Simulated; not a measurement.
## MoS2, point defects

Start from a 12-atom supercell of MoS$_{2}$ in the 2H-MoS2 type structure (space group P6_3/mmc, No. 194; a = 3.1494 Å, c = 12.0903 Å; layered, stacked along the Cartesian z axis) at its relaxed geometry.

One neutral defect a cell, atoms relaxed at fixed cell.

The values are results of PBE-D3(BJ), no SOC, not measurements.

| case | largest displacement of a host atom from its site in the perfect cell | pressure |
|---|---|---|
| perfect supercell | – | 0.0 GPa |
| Te on a S site, symmetric start | 0.22 Å | 3.3 GPa |
| Mo on a S site (antisite), symmetric start | 0.63 Å | -1.9 GPa |
| Se on a S site | 0.07 Å | 1.2 GPa |
| S interstitial (started 2.16 Å from the nearest host atom) | 1.04 Å | 8.7 GPa |
| H interstitial (started 2.33 Å from the nearest host atom) | 0.09 Å | 0.4 GPa |

The magnetic state is the one reached from the starting moments; the real material's order can differ, and small cells can't hold many antiferromagnetic ones. In so small a cell the defect repeats every few ångströms: this is an ordered compound, not a dilute defect. The mesh was chosen for an insulator and is coarse for the gapless case. Defects with a symmetric start kept the site's symmetry and may sit on a saddle; the others started slightly shaken. Starting moments died away, wholly or in part, for Te on a S site, Mo on a S site (antisite), Se on a S site and S interstitial (started 2.16 Å from the nearest host atom) and more; another magnetic solution may exist. With the S interstitial, neighbouring MoS$_{2}$ layers slid over each other in opposite directions, so its large displacement is mostly a change of stacking, not a local relaxation around the defect. The program warned that a D3 coordination switch lies within reach, so dispersion energies are less smooth here.
